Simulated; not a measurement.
System: CsCl-type FeAl. Method: PBEsol (PAW).

Run with plane-wave cutoff 520 eV, 16×16×16 k mesh, Fermi–Dirac smearing 0.1 eV, perturbation theory, force constants from a 4×4×4 q mesh, no spin polarisation, scalar-relativistic PAW data made under PBE.

Quasi-harmonic results against temperature at zero pressure (zero-point motion included, B isothermal):

```json
[
 {"T (K)": "100", "a (Å)": "2.8459", "linear α (10⁻⁶/K)": "3.99", "B (GPa)": "190.6", "C_P (J/K per mol of atoms)": "9.74", "Grüneisen γ": "1.63"},
 {"T (K)": "200", "a (Å)": "2.8477", "linear α (10⁻⁶/K)": "7.94", "B (GPa)": "188.5", "C_P (J/K per mol of atoms)": "19.13", "Grüneisen γ": "1.64"},
 {"T (K)": "400", "a (Å)": "2.8531", "linear α (10⁻⁶/K)": "10.47", "B (GPa)": "183.3", "C_P (J/K per mol of atoms)": "24.82", "Grüneisen γ": "1.66"},
 {"T (K)": "500", "a (Å)": "2.8561", "linear α (10⁻⁶/K)": "11.07", "B (GPa)": "180.5", "C_P (J/K per mol of atoms)": "26.02", "Grüneisen γ": "1.66"},
 {"T (K)": "800", "a (Å)": "2.8662", "linear α (10⁻⁶/K)": "12.37", "B (GPa)": "171.6", "C_P (J/K per mol of atoms)": "28.35", "Grüneisen γ": "1.67"},
 {"T (K)": "900", "a (Å)": "2.8698", "linear α (10⁻⁶/K)": "12.75", "B (GPa)": "168.6", "C_P (J/K per mol of atoms)": "28.96", "Grüneisen γ": "1.68"},
 {"T (K)": "1000", "a (Å)": "2.8735", "linear α (10⁻⁶/K)": "13.13", "B (GPa)": "165.5", "C_P (J/K per mol of atoms)": "29.53", "Grüneisen γ": "1.68"}
]
```

The crystal is taken as a harmonic solid at every temperature: melting, phase changes and anharmonicity beyond the change of volume are not seen, nor the electrons' share in a metal.

The program is a first-principles code.
